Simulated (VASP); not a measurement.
# GaSb: band gap against strain

GaSb (zinc blende, F-43m, 28.754 Å³/atom and stress up to 0.22 GPa in the relaxed cell, cube axes along x, y and z) under an engineering shear γ in the xy plane. r2SCAN in VASP (plane waves, PAW), 480 eV, 10×10×10 Γ-centred mesh, Gaussian smearing 0.05 eV; ions are relaxed, or left where forces stay under 0.02 eV/Å, within the symmetry of each cell. Gaps are the smallest on the run's k-mesh, which can miss an edge that lies off it, without spin-orbit coupling; in all rows the valence edge lies at Γ and the conduction edge at Γ.

Here s stands for strain and Eg for gap.

```csv
strain (%),gap (eV)
0.00,0.415
0.50,0.395
1.00,0.375
1.50,0.353
3.00,?
```

Fit Eg of the 4 rows that show it with a straight line. Means: s 0.75000, Eg 0.3845. About the means, the sum of products is -0.051500 and the sum of squares of s is 1.2500; the slope is their ratio. Least squares gives Eg = 0.4154 - 0.04120·s. Residuals (row less fit): -0.0004, 0.0002, 0.0008, -0.0006; standard error 0.0008 (degrees of freedom: 2). Over these rows the gap moves by -4.12 ± 0.07 eV per unit strain.

Task: Estimate the missing Eg (s = 3.00); what did the run itself give?

Result: Eg = 0.4154 - 0.04120 × 3.0 = 0.2918 eV. The calculation gives 0.286 eV, 0.0058 eV below the prediction (4.5 % of the range of Eg in the table). The row lies outside the fitted rows, so this is an extrapolation. From the scatter of the fitted rows alone, a prediction at this place has a standard error of 0.0018 eV, so the miss is 3.2 times that.

A polynomial of degree 2 through the 6 other runs of the series gives 0.286 there, so most of the miss is curvature that the fit leaves out. Spin-orbit coupling is left out, which can shift this property for GaSb. Rows are the converged runs of the series near zero and its far end, less any whose ions stayed unrelaxed beside relaxed ones; series whose fitted rows scatter by over a few per cent of the range, as at a crossing or softening among them, aren't shown in this form. Most that stay on the fit to the last digits aren't either.
